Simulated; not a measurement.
A periodic model of amorphous hafnia (Hf18O35):

```xyz
53
Lattice="8.7511 -0.0548 -0.2411 -0.0548 8.6121 -0.0733 -0.2411 -0.0733 8.5386" Properties=species:S:1:pos:R:3 pbc="T T T"
Hf     5.7354     5.0172     2.6424
Hf     1.0029     1.8551     1.5584
Hf     3.3254     7.3714     1.6510
Hf     7.1783     0.1604     7.2117
Hf     4.0646     4.2756     5.9072
Hf     1.8457     6.7810     7.0211
Hf     1.1575     8.0163     3.8557
Hf     2.7769     4.1628     0.4598
Hf     4.9550     7.5298     4.8985
Hf     7.1813     2.4319     4.2782
Hf     4.0948     1.1762     8.0158
Hf     6.6224     3.3070     8.0995
Hf     7.5266     5.3568     5.5232
Hf     3.7510     1.8342     3.5678
Hf     1.3937     1.9305     6.0823
Hf     6.5544     0.0747     2.0881
Hf     8.4738     6.3588     0.5624
Hf     1.1521     4.6474     3.7515
O      8.0956     1.1642     5.6251
O      0.6287     6.2023     5.1839
O      7.6208     4.5118     3.5602
O      4.6202     0.5816     1.5161
O      4.0795     5.3366     1.4452
O      4.4986     3.4019     8.0267
O      6.9265     4.8234     1.0278
O      6.8854     7.2543     5.6744
O      5.3713     3.1377     3.2937
O      1.5583     1.6073     3.8622
O      7.8981     1.6261     2.4861
O      8.1515     7.3480     2.5146
O      0.0400     7.6104     7.8147
O      3.0117     2.5617     1.8310
O      3.5049     2.1490     5.8025
O      2.3410     4.5906     7.0169
O      2.9742     3.9824     4.2217
O      5.1505     0.1736     6.6448
O      8.3349     1.9489    -0.2265
O      6.2902     3.4813     6.0368
O      7.9332     4.9528     7.4563
O      5.3480     7.0708     2.7676
O      2.0027     6.3469     3.0416
O      0.2789     3.5059     5.3662
O      3.3295     8.3693     3.7158
O      3.5927     6.4017     5.9113
O      0.9503     3.9955     1.8006
O      3.1069     7.8900     8.1909
O      6.8577     7.6664     0.2742
O      1.9587     2.0676     8.0979
O      1.5702     8.5722     1.7490
O      5.4794     5.4426     4.7249
O      1.8061     6.0694     0.4635
O      5.8042     0.8031     4.0280
O      1.6306     8.5272     5.8366
```

All values below come from PBE, scalar-relativistic without spin-orbit coupling (plane waves to 420 eV, PAW). The usual formal charges leave 2 electrons over, so the level spacing at the Fermi energy parts defect or band states and needn't be the band gap.

It comes from a melt-quench run on a machine-learned potential (CHGNet), relaxed afterwards by DFT. O atoms were pushed apart under 1.9 Å during the dynamics, to hinder bonds among them. The hot cell started wider than the set density and was brought back towards it in steps. It is the lowest in DFT energy of 4 quenches. It is a model cell: composition and starting density were chosen by hand, and all elements were melted together. No dispersion term was used. A short ab initio anneal came between quench and relaxation. Its density started from a set value of 9.32 and ended at 9.74 g/cm³. The simulated quench (nominally 120 K/ps over its main leg) is rapid and tends to freeze in more defects than a deposited or slowly cooled glass has. Values belong to this one cell and scatter from quench to quench. Volume and shape were free in the relaxation.

Neighbours within Hf-Hf 3.34 Å, Hf-O 2.66 Å, O-O 1.58 Å count as bonded. Two cations that share two anions don't count as bonded, nor two that share one unless they lie closer than Hf-Hf 3.25 Å.

### Question
Give the coordination numbers, mean bond lengths and angles.

### Answer

The mean coordination of Hf by anions is 6.61 (1 with 5, 7 with 6, 8 with 7, 2 with 8), the mean coordination of O comes out as 3.40 (21 with 3, 14 with 4) and the mean Hf-O bond is 2.166 Å (spread 0.108 Å, 119 counted). The bond angle at Hf is mean 101.7°, spread 29.6° and the bond angle at O comes out as mean 112.2°, spread 15.4°.

### Question
List the pairs of like atoms that count as bonded by the rules above.

### Answer
There are none by these rules.
